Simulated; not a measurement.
Energy of WGe (space group No. 109) less that of WGe (space group No. 198), by level of theory

No measured value is used here. Both crystals are hypothetical: WGe placed in the NbAs structure type (No. 109) and in the FeSi structure type (No. 198).

Put these levels in order of the energy of WGe (space group No. 109) less that of WGe (space group No. 198) that they give for WGe, smallest first: PBE, PBE-D3(BJ), PBEsol.

PBE (89 meV/atom), PBEsol (101 meV/atom), PBE-D3(BJ) (113 meV/atom)

Density-functional levels without +SOC have no spin–orbit coupling. Each level is taken at its own relaxed cell. The program's density-functional and Hartree–Fock values are scalar-relativistic unless marked +SOC, with PAW data made under PBE.
